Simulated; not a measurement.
A geometry from early in the relaxation of Br on the 1x1 (100) surface of monoclinic HfO2 (cut with top plane 2 O), one in a 1x1 cell, started at the site 'hollow O-O-O over O at depth 6.8 Å'.

Host crystal: monoclinic HfO2, with a band gap (PBE, scalar-relativistic without spin-orbit coupling).

```yaml
crystal:
  lattice:
    - [5.21201, 0.00000, 0.00000]
    - [0.00000, 5.35246, 0.00000]
    - [0.00000, 0.00000, 28.50000]
  atoms:
    - { symbol: O, position: [0.18629, 0.86339, 0.33630] }
    - { symbol: O, position: [0.31371, 0.36339, 0.33630] }
    - { symbol: Hf, position: [0.07292, 0.16028, 0.37287] }
    - { symbol: Hf, position: [0.42708, 0.66028, 0.37287] }
    - { symbol: O, position: [0.73895, 0.90072, 0.39944] }
    - { symbol: O, position: [0.76105, 0.40072, 0.39944] }
    - { symbol: O, position: [0.24321, 0.43921, 0.42373] }
    - { symbol: O, position: [0.25679, 0.93921, 0.42373] }
    - { symbol: Hf, position: [0.55357, 0.17504, 0.45058] }
    - { symbol: Hf, position: [0.94644, 0.67504, 0.45058] }
    - { symbol: O, position: [0.66702, 0.50181, 0.48738] }
    - { symbol: O, position: [0.83298, 0.00181, 0.48738] }
    - { symbol: O, position: [0.16702, 0.67450, 0.51262] }
    - { symbol: O, position: [0.33298, 0.17450, 0.51262] }
    - { symbol: Hf, position: [0.05356, 0.00128, 0.54942] }
    - { symbol: Hf, position: [0.44643, 0.50128, 0.54942] }
    - { symbol: O, position: [0.74321, 0.73711, 0.57627] }
    - { symbol: O, position: [0.75679, 0.23711, 0.57627] }
    - { symbol: O, position: [0.23895, 0.27560, 0.60056] }
    - { symbol: O, position: [0.26105, 0.77559, 0.60056] }
    - { symbol: Hf, position: [0.57292, 0.01603, 0.62713] }
    - { symbol: Hf, position: [0.92708, 0.51603, 0.62713] }
    - { symbol: O, position: [0.68629, 0.31293, 0.66370] }
    - { symbol: O, position: [0.81371, 0.81293, 0.66370] }
    - { symbol: Br, position: [0.18629, 0.45749, 0.72195] }
```

Slab: 25 atoms, 9.3 Å thick at the start under the adsorbate (thin: gaps and levels are the slab's own); k 4x4x1, smearing 0.01 eV, dipole-corrected; one frame; no symmetry held; spin-polarised, no spin-orbit, no U, no dispersion correction.

**Question.** Which of the free atoms feel forces over three tenths of the largest in PBE, and what are they? Held atoms (counted from 1): 1, 2, 3, 4, 5, 6, 7, 8, 9, 10, 11, 12.

**Answer.** 

```
atom  Fx (eV/Å)     Fy     Fz
----  ---------  -----  -----
Hf22       1.31   0.00   0.68
Hf21      -0.58  -0.39  -0.16
O23       -0.52  -0.03   0.40
Br25       0.14  -0.02  -0.56
O24       -0.38   0.31  -0.01
```
